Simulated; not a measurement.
**BeSe: response to strain**

Consider BeSe in the zinc blende structure (space group F-43m, No. 216; a = 5.0816 Å). Axes: x, y, z lie along the cube axes.

Strains are applied to the cell and any free atomic positions relax.

Level of theory: DFT with LDA, PAW potentials and a 420 eV plane-wave cutoff, scalar-relativistic without spin-orbit coupling.

Candidates:
(a) uniaxial strain ε_zz = +3.00 %
(b) uniaxial strain ε_zz = +2.00 %
(c) uniaxial strain ε_zz = +0.50 %
(d) uniaxial strain ε_zz = +1.50 %
(e) uniaxial strain ε_zz = −1.00 %

Base values:

```
Item                  Result
-------------------  -------
Smallest direct gap  4.43 eV
```

Problem. Order them by smallest direct gap, highest first.

Solution. (e) uniaxial strain ε_zz = −1.00 % (4.47 eV), (c) uniaxial strain ε_zz = +0.50 % (4.39 eV), (d) uniaxial strain ε_zz = +1.50 % (4.29 eV), (b) uniaxial strain ε_zz = +2.00 % (4.25 eV), (a) uniaxial strain ε_zz = +3.00 % (4.15 eV)

No phonon test of stability was made.
